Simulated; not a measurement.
The starting structures come from a database of crystals and need not be the phases stable at ambient conditions.

Input:

```yaml
crystal:
  lattice:
    - [3.99359, 0.00000, 0.00000]
    - [-1.99680, 3.45855, 0.00000]
    - [0.00000, 0.00000, 6.58611]
  atoms:
    - { symbol: Ga, position: [0.33333, 0.66667, 0.99998] }
    - { symbol: Ga, position: [0.66667, 0.33333, 0.49998] }
    - { symbol: As, position: [0.33333, 0.66667, 0.37402] }
    - { symbol: As, position: [0.66667, 0.33333, 0.87402] }
```

Space group of this cell: P6_3mc, wurtzite. The cell is taken as given.

The numbers are results of r2SCAN (plane waves, PAW), not measurements.

The current runs along the normal of the first two printed vectors; no spin-orbit coupling. Scaled by the factor s: both lengths across the current (ions clamped). Meshes 12×12×6 and 12×12 across the current in all rows.

| s | mean pressure (GPa) | slowest mid-gap decay constant κ (1/Å) |
|---|---|---|
| 0.98 | 3.3 | ? |
| 1.00 | 0.0 | 0.058 |
| 1.02 | -2.5 | 0.044 |

Take the slope of the slowest mid-gap decay constant κ against ln s from the two given rows, extrapolate to s = 0.98, and say what the run there gives.

Slope = (0.044 − 0.058) / ln 1.02 = -0.707 1/Å. The line gives 0.058 + (-0.707) × ln 0.98 = 0.072 1/Å. The run gives 0.069 1/Å, 0.003 1/Å under the line, 23 % of the predicted step.
